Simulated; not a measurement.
Base system: GeSb₄Te₇ (space group P-3m1, No. 164; a cell from a computed database, its experimental status unchecked).

```
CELL_PARAMETERS angstrom
      4.25697     0.00000     0.00000
     -2.12849     3.68665     0.00000
      0.00000     0.00000    23.39132
ATOMIC_POSITIONS crystal
  Ge 0.00000 0.00000 0.50000
  Sb 0.66667 0.33333 0.91589
  Sb 0.33333 0.66667 0.08411
  Sb 0.33333 0.66667 0.34388
  Sb 0.66667 0.33333 0.65612
  Te 0.33333 0.66667 0.84226
  Te 0.66667 0.33333 0.15774
  Te 0.00000 0.00000 0.72948
  Te 0.00000 0.00000 0.27052
  Te 0.66667 0.33333 0.42884
  Te 0.33333 0.66667 0.57116
  Te 0.00000 0.00000 0.00000
```

The values are results of PBE-D3(BJ), PAW, 420 eV (no SOC), not measurements.

Perturbation: an isotropic linear strain of +2.18 %; the atoms relax in the strained cell.

Question: Predict the new mean gap deformation potential ΔEg/Δln V and hole mass.

Answer: The mean gap deformation potential ΔEg/Δln V comes out as +1.5 eV; the hole mass (principal values) comes out as 0.051, 0.051, 0.13 mₑ (at A).

With Sb and Te present, leaving out spin-orbit coupling can change the band edges. Effective masses come from finite differences of ±0.01 Å⁻¹. No phonon test of stability was made. The program warned that a D3 coordination switch lies within reach, so dispersion energies are less smooth here.
